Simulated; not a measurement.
Surface energy of the (211) surface of bcc Mo in its 1x1 cell, outermost plane spacing 1.29 Å in the ideal cut, worked from total energies, which count from the potentials' own zero.

These are PBE (plane waves to 420 eV, PAW) values and carry that method's errors.

Set-up: 9 atoms, 10.3 Å thick at the start (thin: gaps and levels are the slab's own); mesh 14x9x1; 0.1 eV smearing; dipole correction on; all atoms relaxed; symmetry of the start imposed; no spin, no spin-orbit, no U.

| quantity | value |
|---|---|
| slab, Mo9 | -44599.7106 eV |
| bulk cell, Mo, on the slab's in-plane mesh | -4956.0191 eV |
| area of one face | 12.236 Å² |

Question: What surface energy follows, as the mean over the slab's two faces?

Answer: the slab holds N = 9 bulk cells, so E(slab) − N·E(bulk) = 4.461 eV. Divided by 2A = 24.47 Å² this is 182.3 meV/Å², and with 1 eV/Å² = 16.02 J/m², γ = 2.92 J/m².
